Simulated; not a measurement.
**Short convergence ladders for a (001) slab of AgF (cut from a parent of space group no. 225; 8 atoms in the cell)**

```
AgF
1.0
    3.46978     0.00000     0.00000
   -3.46978     3.46978     0.00000
    0.00000     0.00000    21.36051
Ag F
4 4
Direct
  0.00000   0.00000   0.44257
  0.00000   0.50000   0.32771
  0.00000   0.00000   0.67229
  0.00000   0.50000   0.55743
  0.00000   0.50000   0.44257
  0.00000   0.00000   0.32771
  0.00000   0.50000   0.67229
  0.00000   0.00000   0.55743
```

Base method: PBEsol, default PAW files made with PBE (plane waves).

Base settings: basis.ecutwfc = 30.9 Ry; kpoints.mp_grid.grid = 10 10 1; hamiltonian.xc = pbesol; hamiltonian.pseudopotentials = {kind: paw} (the program's default PAW files); scf.occupations.method = gaussian; scf.occupations.width = 0.0073 Ry.

The count of work is k-points × plane waves × bands × iterations; it is no time. 

**The vacuum**

The mesh stays at the base's, so the ladder's end is converged at best in this setting alone.

Only quantities that move along the ladder and can be compared are tabulated.

| vacuum between outermost atoms (Å) | free energy less the last step's (meV/atom) | largest difference of a force vector from the last step's (eV/Å) | count of work / last |
|---|---|---|---|
| 3.0 | -41.31 | 0.354 | 0.24 |
| 4.0 | -8.36 | 0.104 | 0.27 |
| 5.0 | -1.69 | 0.022 | 0.29 |
| 6.0 | -0.43 | 0.006 | 0.36 |
| 7.0 | -0.10 | 0.002 | 0.39 |
| 8.0 | -0.07 | 0.001 | 0.41 |
| 10.0 | -0.01 | 0.000 | 0.46 |
| 12.0 | -0.01 | 0.000 | 0.52 |
| 14.0 | -0.01 | 0.000 | 0.57 |
| 17.0 | -0.01 | 0.000 | 0.65 |
| 20.0 | 0.00 | 0.000 | 0.74 |
| 25.0 | 0.00 | 0.000 | 0.87 |
| 30.0 | 0.00 | 0.000 | 1.0 |

Smallest vacuum between outermost atoms (Å) that holds the free energy within 5 meV/atom of the last step, with all finer ones: 5.0, at 0.29 of the last step's count of work; the step before is off by 8.4 meV/atom.

Smallest vacuum between outermost atoms (Å) that holds the forces within 0.01 eV/Å of the last step, with all finer ones: 6.0, at 0.36 of the last step's count of work; the step before is off by 0.022 eV/Å.

**The plane-wave cutoff**

The mesh stays at the base's, so the ladder's end is converged at best in this setting alone.

Only quantities that move along the ladder and can be compared are tabulated.

| basis.ecutwfc | free energy less the last step's (meV/atom) | largest difference of a force vector from the last step's (eV/Å) | count of work / last |
|---|---|---|---|
| 15.4 Ry | 7729.82 | 0.430 | 0.17 |
| 18.4 Ry | 2109.58 | 0.038 | 0.20 |
| 21.7 Ry | 461.29 | 0.033 | 0.23 |
| 26.1 Ry | 52.22 | 0.004 | 0.27 |
| 30.9 Ry | 4.34 | 0.000 | 0.35 |
| 37.1 Ry | 0.96 | 0.001 | 0.46 |
| 46.3 Ry | 0.49 | 0.000 | 0.64 |
| 61.7 Ry | 0.00 | 0.000 | 1.0 |

Coarsest basis.ecutwfc that holds the free energy within 5 meV/atom of the last step, with all finer ones: 30.9 Ry, at 0.35 of the last step's count of work; the step before is off by 52 meV/atom.

Coarsest basis.ecutwfc that holds the forces within 0.02 eV/Å of the last step, with all finer ones: 26.1 Ry, at 0.27 of the last step's count of work; the step before is off by 0.033 eV/Å.

On the base run: the starting cell comes from a database of computed structures (which also holds hypothetical and non-ambient phases and stackings), without a prior relaxation at this level. The slab is cut from that crystal, and its faces are unrelaxed. Its lattice was rescaled by up to half a per cent. Spin polarisation is off, though cut faces can carry moments; the slab shows no gap in PBEsol, though bulk AgF is an insulator in reality (semilocal functionals underestimate gaps).

Keys are those of the program.
